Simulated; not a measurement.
# HfS2: strain along the normal

HfS2 (1T layered, P-3m1, 20.260 Å³/atom at rest, c along z) under an equal strain ε in the (0001) plane with the normal axis free, as in a coherent film. PBEsol-D3(BJ) in a plane-wave DFT program (PAW, default set), 420 eV, 11×11×6 Γ-centred mesh, Fermi-Dirac smearing 0.05 eV; ions are relaxed within the symmetry of each cell.

Here s stands for strain and y for normal strain.

```
strain (%)  normal strain (%)
----------  -----------------
-1.50                    0.46
-1.00                    0.31
-0.50                    0.16
0.00                     0.00
0.50                    -0.18
1.00                    -0.36
1.50                    -0.55
3.00                        ?
```

Problem. Using a straight line, estimate the missing y at s = 3.00 from the other rows, showing the fit.

Solution. Means: s 0, y -0.023. About the means, the sum of products is -2.3550 and the sum of squares of s is 7.0000; the slope is their ratio. Least squares gives y = -0.023 - 0.3364·s. Residuals (row less fit): -0.022, -0.003, 0.015, 0.023, 0.011, -0.001, -0.022; standard error 0.019 (degrees of freedom: 5). The slope, -0.34 ± 0.01, is the elastic response of the normal axis, −2C13/C33. At the withheld row, y = -0.023 - 0.3364 × 3.0 = -1.032%. The calculation gives -1.16%, 0.128% below the prediction (7.9 % of the range of y with the withheld row included). The row lies outside the fitted rows, so this is an extrapolation. From the scatter of the fitted rows alone, a prediction at this place has a standard error of 0.030%, so the miss is 4.3 times that.

One order more, fitted to all 13 runs of the series, follows each within 0.01, so the miss is the next term of a smooth law. Rows are the converged runs of the series near zero and its far end; series whose fitted rows scatter by over a few per cent of the range, as at a crossing or softening among them, aren't shown in this form. Most that stay on the fit to the last digits aren't either.
